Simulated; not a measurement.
# Te interstitial in zinc-blende CdTe

Calculation: PBE, PAW (plane waves to 420 eV). Details: 216-site cell; Γ-point k-points; start: void with 4Te nearest; host gap 0.58 eV; charged states image-corrected; no spin–orbit coupling; not converged in cell size; flagged in the runs: a strain field that reaches the edge of the cell, zone-centre sampling.

Neighbours after relaxation, in Å: of the Te atom: Te 2.78, Cd 2.80, Cd 2.89.

In at least one state atoms left their starting sites on relaxation (a large move, or an atom on the emptied site), so the name describes the start.

The name describes the start; the neighbours show where the atoms ended.

```csv
charge,moment (μB),largest move off a lattice site (Å),image correction with alignment (eV)
−2†,not spin-polarised,1.48,0.09
```

† Not settled in this cell, so no level is given: charge −2: carriers not clearly localised.

No other site or start that was run ended lower by more than 0.1 eV.

No usable result was obtained for charge +1, 0, −1.

Flagged in the runs: a strain field that reaches the edge of the cell, zone-centre sampling.
